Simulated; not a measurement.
Reference: Rb₂S (Fm-3m), r2SCAN, rigid bands (plane waves, PAW, scalar-relativistic); geometry: cell and atoms relaxed with PBEsol.

```
Rb2S
1.0
    0.00000     3.83672     3.83672
    3.83672     0.00000     3.83672
    3.83672     3.83672     0.00000
Rb S
2 1
Direct
  0.75000   0.75000   0.75000
  0.25000   0.25000   0.25000
  0.00000   0.00000   0.00000
```

| Item | Value |
|---|---|
| band gap | 2.44 eV |
| electron conductivity mass | 0.37 mₑ |
| hole conductivity mass | 4.3 mₑ |
| Seebeck coefficient, n-type 1e19 cm⁻³ | -176 μV/K |

**Question.** Replace Rb by Na on the same sites and relax. What happens?

**Answer.** Na2S (Fm-3m): volume per atom 37.7 to 22.9 Å³; band gap rises (2.44 eV to 3.10 eV); electron conductivity mass falls (0.37 mₑ to 0.32 mₑ); hole conductivity mass falls (4.3 mₑ to 2.9 mₑ); Seebeck coefficient, n-type 1e19 cm⁻³ falls in size (-176 μV/K to -161 μV/K).

**Question.** Replace Rb by Li on the same sites and relax. What happens?

**Answer.** Li$_{2}$S (Fm-3m): volume per atom 37.7 to 15.1 Å³; band gap rises (2.44 eV to 3.86 eV); electron conductivity mass rises (0.37 mₑ to 0.40 mₑ); hole conductivity mass falls (4.3 mₑ to 1.17 mₑ); Seebeck coefficient, n-type 1e19 cm⁻³ rises in size (-176 μV/K to -278 μV/K).

Moves up to 5 % count as about the same. Masses are for dilute carriers at 300 K, harmonic means over directions unless an axis is named. Seebeck coefficients are for the stated density at 300 K, with one relaxation time for all states and whether or not that doping can be reached. Spin-orbit coupling is left out.

Formula and space group known from diffraction (Crystallography Open Database), not checked to be the room-temperature form: Li2S (Fm-3m), Na2S (Fm-3m), Rb2S (Fm-3m).
